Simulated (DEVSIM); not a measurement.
Device: TiN/SiO2/n-Si capacitor, at 400 K.

Layer 1 from the left is SiO2, thickness (nm) 1.80. Layer 2 from the left is Si, thickness (nm) 370, Nd (cm⁻³) 2.4e18.

Metal gate on the left, work function 4.7 eV. Fixed charge at the semiconductor interface -5.9e10 cm⁻² (in units of +e); interface traps 1.5e12 cm⁻² eV⁻¹, uniform in energy, neutral level at 0.7 of the gap above the valence band.

Constants are typed, rounded textbook-type inputs, not results; the design itself was drawn at random and stands for no fabricated device. Values at 300 K; Nc and Nv go as T^1.5, mobilities as T to minus their exponent, the gap by Varshni's rule with the affinity fixed.

SiO2: gap (eV) 9, affinity (eV) 0.9, permittivity 3.9. Si: gap (eV) 1.124, affinity (eV) 4.05, permittivity 11.7, Nc (cm⁻³) 2.86e19, Nv (cm⁻³) 3.1e19, Varshni α (eV/K) 0.000473, Varshni β (K) 636.

Model (solved in DEVSIM): 1D Poisson equation in equilibrium, Boltzmann statistics, complete ionisation; no quantum confinement or tunnelling. Metal contacts follow the ideal Schottky-Mott rule: no Fermi-level pinning, no interface dipoles.

Q: What does the simulation give for the minimum of the low-frequency capacitance, the threshold voltage (band bending 2φF), the flat-band voltage?

A: minimum of the low-frequency capacitance 0.554 μF/cm²; threshold voltage (band bending 2φF) -0.86 V; flat-band voltage 0.58 V.
